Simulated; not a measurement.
Bulk modulus B0 (GPa) of solids drawn from the class of intermetallic compounds, at two levels: r²SCAN (plane waves, PAW), and HSE06 (plane waves, PAW).

| solid | r²SCAN | HSE06 | shift (%) |
|---|---|---|---|
| fluorite AuAl₂ | 118 | 114 | -3.4 |
| L1₂ (Cu3Au-type) Ni₃Fe | 211 | 186 | -11.8 |
| CsCl-type PdIn | 133 | 129 | -3.0 |
| L1₂ (Cu3Au-type) Ni₃Al | 202 | 179 | -11.4 |
| fluorite PtAl₂ | 142 | 140 | -1.4 |
| L1₂ (Cu3Au-type) Al₃Sc | 94.0 | 91.7 | -2.4 |

The shifts run from -11.8 % to -1.4 %, with a median of -3.2 %.

Of 6 rows, HSE06 is the larger in 0 and the smaller in 6.

The program's runs of these crystals have no spin polarisation, but for L1₂ (Cu3Au-type) Ni3Fe, L1₂ (Cu3Au-type) Ni3Al. Meta-GGAs and exact exchange favour moments, which can bear on L1₂ (Cu3Au-type) Ni3Fe, L1₂ (Cu3Au-type) Ni3Al.

Density-functional runs with spin start from parallel moments for L1₂ (Cu3Au-type) Ni3Fe, parallel moments for L1₂ (Cu3Au-type) Ni3Al.

Spin–orbit coupling is left out, also for the solids with elements from indium on (fluorite AuAl2, CsCl-type PdIn, fluorite PtAl2); its size isn't shown.

Exact exchange on metals is sensitive to the k mesh.

Each level is taken at its own relaxed cell. The program's density-functional and Hartree–Fock values are scalar-relativistic unless marked +SOC, with PAW data made under PBE.
